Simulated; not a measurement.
Output of an unnamed-code run (abridged):

```
WARN dft: RAYON_NUM_THREADS=1 ignored (pool sized by the plan → 1); use --threads N
Pseudopotentials: kind: paw
Pseudopotential: Sn, paw, valence charge 14
Pseudopotential: Te, paw, valence charge 16
Crystal: 2 atoms, lattice volume = 62.167 Å³
Basis set: ecut = 420 eV, 1243 PW (Γ), exchange–correlation on 60×60×60 points (8 copies of the dense FFT grid, shifted against one another)
Bands: 19, of which v1, the nominal top of the filled ones, is band 15 counted from 1 (14 counted from 0)
Symmetry: 8 space group operations
Space group: I4mm (ITA 107), of the structure as read, at distance tolerance 4.0e-5 Å
k-points: 40 of 343 (time reversal used)
PAW frozen core: Sn, regenerated for the run's functional, and the local potential with it
PAW frozen core: Te, regenerated for the run's functional, and the local potential with it
Initial density: superposition of atomic densities (chi_scale 0.1, normalization cell, long waves kept (reshape's long-wave potential 0.00 eV rms))
Initial wavefunctions: pseudopotential atomic-orbital guess
Eigensolver: davidson
Functional: x = pbesol(κ = 0.804, μ = 0.12345679012345678), c = pbesol(β = 0.046)
SCF iter   1: F=—  HF=-12852.018574 eV  |F-HF|=—  |Δ(HF+E_count)|=         —  Δρ=1.06e-2  dr2=6.77e-2  ethr=3.10e-3  ⟨swp⟩=7.5  Hψ=4384  notcnv=0
all-band conjugate gradients solve this SCF's bands
preconditioner: auto → none
SCF iter   2: F=—  HF=-12852.013236 eV  |F-HF|=—  |Δ(HF+E_count)|=   5.34e-3  Δρ=5.30e-3  dr2=1.79e-2  ethr=2.26e-4  ⟨swp⟩=2.0  Hψ=1240  notcnv=0
SCF iter   3: F=—  HF=-12852.013269 eV  |F-HF|=—  |Δ(HF+E_count)|=   3.32e-5  Δρ=4.11e-4  dr2=6.18e-5  ethr=5.95e-5  ⟨swp⟩=3.1  Hψ=1440  notcnv=0
SCF iter   4: F=—  HF=-12852.013284 eV  |F-HF|=—  |Δ(HF+E_count)|=   1.51e-5  Δρ=1.26e-4  dr2=9.40e-6  ethr=2.06e-7  ⟨swp⟩=2.0  Hψ=1318  notcnv=0
SCF iter   5: F=—  HF=-12852.013282 eV  |F-HF|=—  |Δ(HF+E_count)|=   2.03e-6  Δρ=3.82e-5  dr2=3.49e-7  ethr=3.13e-8  ⟨swp⟩=2.0  Hψ=1159  notcnv=0
SCF iter   6: F=-12852.013283 eV  HF=-12852.013283 eV  |F-HF|=4.33e-8  |Δ(HF+E_count)|=   7.38e-7  Δρ=1.04e-5  dr2=8.16e-8  ethr=3.33e-10  ⟨swp⟩=7.0  Hψ=4087  notcnv=0
SCF 1 converged in 6 iterations: F = -12852.013283 eV  dr2 = 8.16e-8
SCF converged after 6 iterations
Free energy (F): -12852.013283 eV
Harris-Foulkes:  -12852.013283 eV  (|F-HF|=4.33e-8)
Internal energy: -12852.013283 eV  (E = F + TS)
E sigma→0 (E₀):  -12852.013283 eV
Fermi energy:    9.698478 eV
--- Per-component energies (eV) ---
  E_band       = -353.789171
  E_kinetic    = 339.376450
  E_local      = -2674.549853  (includes V_loc(G=0)·N_el)
  E_nonlocal   = 215.488281
  E_hartree    = 1333.172894
  E_xc         = -246.443216
  E_vxc        = -182.429303  (∫ρ·V_xc dr)
  E_paw        = -8888.311790  (= ΣΔE_a)
  E_vpaw       = -718.014949  (= ΣTr[D̂ρ^β])
  E_aug_tail   = 0.000378  (compensation charges beyond the density's cutoff)
  E_ewald      = -2931.406076
  E_core_change = 0.659651  (= ΣΔE_core)
  E_smearing   = -0.000000  (= −TS)
  E_closure    = 0.000000  (closes the sum)
  Σ components = -12852.013283   (vs F -12852.013283, Δ=0.00e0)
--- Forces (eV/Å), atoms counted from 1 ---
  atom   1  Sn     0.00000000     0.00000000    -0.00821128
  atom   2  Te    -0.00000000    -0.00000000     0.00822536
  max |Σ_I F_I| component: 1.41e-5 eV/Å
--- Stress (GPa, compression-positive) ---
       -0.073547       0.000000       0.000000
        0.000000      -0.073547       0.000000
        0.000000       0.000000      -0.004787
  P = ⅓ Tr σ = -0.0506 GPa (-0.506 kbar)
  The stress holds the Pulay correction. Without it, at fixed plane waves, as pw.x and ABINIT print it: P = -0.0698 GPa
--- Band table (eV; the first three rows and the last of 40) ---
  k-point 0: bands = ["-27.3931", "-27.3924", "-27.3881", "-27.3881", "-27.3877", "-12.1640", "-12.1638", "-12.1572", "-12.1569", "-12.1569", "-3.2342", "4.9502", "7.4860", "7.4941", "7.4941", "12.9724", "12.9724", "12.9977", "14.3736"]
  k-point 1: bands = ["-27.3931", "-27.3924", "-27.3881", "-27.3880", "-27.3876", "-12.1650", "-12.1648", "-12.1567", "-12.1559", "-12.1557", "-3.0615", "4.0588", "7.5171", "7.5235", "8.0998", "12.1350", "12.1448", "12.1946", "14.2960"]
  k-point 2: bands = ["-27.3930", "-27.3923", "-27.3879", "-27.3877", "-27.3873", "-12.1676", "-12.1675", "-12.1561", "-12.1529", "-12.1527", "-2.5880", "2.5748", "7.6258", "7.6337", "8.8346", "10.9163", "10.9243", "10.9731", "14.9758"]
  k-point 39: bands = ["-27.3935", "-27.3919", "-27.3879", "-27.3869", "-27.3869", "-12.1815", "-12.1607", "-12.1598", "-12.1466", "-12.1461", "-1.6014", "2.6933", "4.1460", "6.0326", "6.2981", "12.2444", "13.7636", "14.0434", "15.7533"]
```

The structure:

```xyz
2
Lattice="0.0000 3.1442 3.1442 3.1442 0.0000 3.1442 3.1442 3.1442 0.0000" Properties=species:S:1:pos:R:3 pbc="T T T"
Sn     0.0000     0.0000     0.0500
Te     3.1442     3.1442     3.1442
```

### Question
Write an input that gives this output.

### Answer
Other spellings and defaults could give the same log, and not every line can be read from it. The input that was run (DFT, PBEsol, plane waves, PAW files made with PBE):

Unnamed-code input:
```yaml
crystal:
  lattice:
    - [0.00000000, 3.14420000, 3.14420000]
    - [3.14420000, 0.00000000, 3.14420000]
    - [3.14420000, 3.14420000, 0.00000000]
  atoms:
    - { symbol: Sn, position: [0.00795100, 0.00795100, -0.00795100] }
    - { symbol: Te, position: [0.50000000, 0.50000000, 0.50000000] }
basis:
  ecutwfc: 420.0
kpoints:
  mp_grid:
    grid: [7, 7, 7]
hamiltonian:
  xc: pbesol
  pseudopotentials:
    paw: { folder: ./paw }
    kind: paw
scf:
  occupations:
    method: fermi_dirac
    width: 0.01
output:
  forces: true
  eigenvalues: true
  stress: true
```

The starting cell has typed, rounded lattice constants, without a prior relaxation at this level. Its lattice was rescaled by up to half a per cent. One atom was moved a little off its site on purpose. Spin-orbit coupling is off. The unnamed code's pressure includes its estimate of the finite-basis (Pulay) stress.

The unnamed code is a first-principles code.
